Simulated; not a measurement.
KRhO3 (Pm-3m, No. 221; start mp-975134), treated with r²SCAN (plane waves, PAW).

Run with plane-wave cutoff 560 eV, 14×14×14 k mesh, Fermi–Dirac smearing 0.05 eV, spin-polarised start, scalar-relativistic PAW data made under PBE.

Cell (relaxed with PBEsol):

```xyz
5
Lattice="3.8922 0.0000 0.0000 0.0000 3.8922 0.0000 0.0000 0.0000 3.8922" Properties=species:S:1:pos:R:3 pbc="T T T"
K      0.0000     0.0000     0.0000
Rh     1.9461     1.9461     1.9461
O      1.9461     1.9461     0.0000
O      0.0000     1.9461     1.9461
O      1.9461     0.0000     1.9461
```

**Question.** Give the computed magnetic moment (largest site, within a sphere).

**Answer.** 
- magnetic moment (largest site, within a sphere): 1.04 μB

Note: the magnetic order was assumed, not searched for or taken from measurement; cell and atoms aren't relaxed at this level (pressure 2.8 GPa); functionals without U or exact exchange can leave correlated insulators metallic, so the missing gap need not be real.

Moments are spin moments.

The computed numbers hold no vibrational or temperature effects.

A start named mp-… is a Materials Project structure, which can be a computed phase never made.
